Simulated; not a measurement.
Input and output of a relaxation of cell and atoms for V2AsC (P6_3/mmc, 8 atoms in the cell).

Level of theory: LDA (PW92), PAW files made with PBE (plane waves).

```
V2AsC
1.0
    3.11431     0.00000     0.00000
   -1.55716     2.69707     0.00000
    0.00000     0.00000    11.25159
V As C
4 2 2
Direct
  0.66667   0.33333   0.59191
  0.33333   0.66667   0.40809
  0.33333   0.66667   0.09191
  0.66667   0.33333   0.90809
  0.66667   0.33333   0.25000
  0.33333   0.66667   0.75000
  0.00000   0.00000   0.50000
  0.00000   0.00000   0.00000
```

Reference input (self-consistent single point, DFT, LDA (PW92), plane waves, PAW files made with PBE): basis.ecutwfc = 30.9 Ry; kpoints.mp_grid.grid = 9 9 2; hamiltonian.xc = lda; hamiltonian.pseudopotentials = {kind: paw} (the program's default PAW files); scf.occupations.method = fermi_dirac; scf.occupations.width = 0.0073 Ry. This run's input differs from it in these lines:

```diff
@@ -28,2 +28,4 @@
     width: 0.0073 Ry
+relax:
+  cell: {}
 output:
```

Log, with long lists cut:

```
   [... SCF lines of the steps left out ...]
relax step   1: F+E_penalty+E_count = -21480.26005158 eV  Δ(F+E_penalty+E_count) = +0.000e0 eV  max|allowed force component| = 4.150e-1 eV/Å  Δτ_max = 0.0000 Å  P = -10.470 GPa  Ω = 94.508 Å³  (10 SCF iters, dr2 threshold 1.00e-7 eV, accepted)
relax step   2: F+E_penalty+E_count = -21480.41650455 eV  Δ(F+E_penalty+E_count) = -1.565e-1 eV  max|allowed force component| = 2.401e-1 eV/Å  Δτ_max = 0.0014 Å  P = -1.381 GPa  Ω = 90.610 Å³  energy of the carried Pulay correction = +5.155e-3 eV  [...]
   [... lines left out ...]
relax step   5: F+E_penalty+E_count = -21480.42299994 eV  Δ(F+E_penalty+E_count) = +1.471e-5 eV  max|allowed force component| = 4.537e-7 eV/Å  Δτ_max = 0.0001 Å  P = -0.000 GPa  Ω = 90.226 Å³  energy of the carried Pulay correction = +5.675e-3 eV  [...]
relax step   6: F+E_penalty+E_count = -21480.41814394 eV  Δ(F+E_penalty+E_count) = +4.856e-3 eV  max|allowed force component| = 2.882e-4 eV/Å  Δτ_max = 0.0000 Å  P = -0.046 GPa  Ω = 90.226 Å³  stress off target by 4.90e-2 GPa  SCF on the basis [...]
basis re-selected at this cell: Δ(F+E_penalty+E_count) = +4.856e-3 eV, ΔP = -0.046 GPa vs the last step
the relaxation is at rest under the 24 symmetry operations that the run kept from its start: a minimum is not shown …
Free energy (F): -21480.418144 eV
Internal energy: -21480.280247 eV  (E = F + TS)
E sigma→0 (E₀):  -21480.349196 eV
Entropy (-TS):   -0.137897 eV (-17.237 meV/atom)
Fermi energy:    17.128465 eV
--- Forces (eV/Å), atoms counted from 1 ---
  atom   1  V      0.00000000    -0.00000000     0.00028818
   [... lines left out ...]
  cell:  # Å, volume = 90.2261 Å³
   [... lines left out ...]
    - { symbol: V, position: [0.6666666666666667, 0.33333333333333337, 0.9087404980825279] }
    - { symbol: As, position: [0.6666666666666667, 0.33333333333333337, 0.25] }
    - { symbol: As, position: [0.33333333333333337, 0.6666666666666667, 0.7500000000000001] }
    - { symbol: C, position: [1.9320688854885095e-34, 2.240803643694792e-34, 0.5] }
    - { symbol: C, position: [1.9206443321369934e-34, 2.1664201202526413e-34, 0.0] }
```

The run converged.  The full log also holds: “iter 5 did not close the SCF: its close was put off for the readings that it lacked (scf_convergence_deferred on its scf_iter line)”. The full log also holds: “iter 4 did not close the SCF: its close was put off for the readings that it lacked (scf_convergence_deferred on its scf_iter line)”.

Summary of the result:
```
Quantity                                                                                                Value
-----------------------------------------------  ------------------------------------------------------------
Free energy E − TS (on the zero of these files)                                                -21480.4181 eV
Fermi level (on the code's own zero)                                                                 17.13 eV
Pressure                                                                                            -0.05 GPa
Final cell                                       a = b = 3.0511 Å, c = 11.1914 Å, α = β = 90.00°, γ = 120.00°
Final volume per atom                                                                                11.28 Å³
Relaxation steps                                                                                            6
```

The starting cell comes from a database of computed structures (which also holds hypothetical and non-ambient phases and stackings), without a prior relaxation at this level. Spin polarisation is off, so a magnetic state, if there is one, cannot be reached. The relaxation keeps the symmetry of its start, so its end need not be a minimum. The program's pressure includes its estimate of the finite-basis (Pulay) stress.

Cost on one core of a shared machine: roughly 40 s.

Keys are those of the program.
